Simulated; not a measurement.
The parent structure is BP in the zinc blende structure (space group F-43m, No. 216; a = 4.536 Å).

One thing is altered: every B is replaced by Al; the structure is relaxed again.

Computed with r2SCAN, without spin-orbit coupling, earlier PAW set.

Base, band edges from the VBM (valence, conduction): X -4.36, 1.50; W -5.74, 5.74; L -1.87, 4.10; Γ 0.00, 3.60; K -3.72, 2.37; U -3.72, 2.37 eV.

**Question.** Give the band edges at the high-symmetry points of the new zone, measured from its valence-band maximum.

**Answer.** 
| point | valence edge (eV) | conduction edge (eV) |
|---|---|---|
| Γ | 0.00 | 3.90 |
| X | -2.16 | 1.93 |
| U | -1.78 | 2.80 |
| K | -1.78 | 2.80 |
| L | -0.79 | 3.28 |
| W | -2.85 | 4.70 |

The gap is 1.93 eV, indirect, Γ → X.

Gaps are read on the SCF mesh and a high-symmetry path. Whether these cells are dynamically stable was not tested.
